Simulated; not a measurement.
## PbF2: pressure series

Base system: PbF2 in the fluorite structure (space group Fm-3m, No. 225; a = 5.899 Å).

Cell and atoms are relaxed at each pressure.

Levels (PAW): PBEsol (420 eV, no spin-orbit coupling); HSE06 (420 eV, no spin-orbit coupling).

Band gaps by level, all at the geometries relaxed with PBEsol:

| case | PBEsol | HSE06 |
|---|---|---|
| base | 4.31 eV | 5.72 eV |
| pressure −1 GPa | 4.31 eV | 5.73 eV |
| pressure 0.3 GPa | 4.30 eV | [?] |
| pressure 1.5 GPa | 4.30 eV | [?] |
| pressure 3 GPa | 4.29 eV | 5.68 eV |
| pressure 5 GPa | 4.28 eV | 5.65 eV |
| pressure 7.5 GPa | 4.26 eV | 5.62 eV |
| pressure 10 GPa | 4.25 eV | 5.59 eV |

Task: Some entries are withheld; estimate them.

Result: 
- pressure 0.3 GPa, HSE06: 5.71 eV
- pressure 1.5 GPa, HSE06: 5.70 eV

Single points use the geometry relaxed with PBEsol. HSE06 was sampled on its mesh, a few special points and the semilocal edge points, so its gap is an upper bound. With Pb present, leaving out spin-orbit coupling can change the band edges. Load acts through the strain it causes; cell and atoms are relaxed under it. Whether these cells are dynamically stable was not tested. No other phases were tried under pressure.
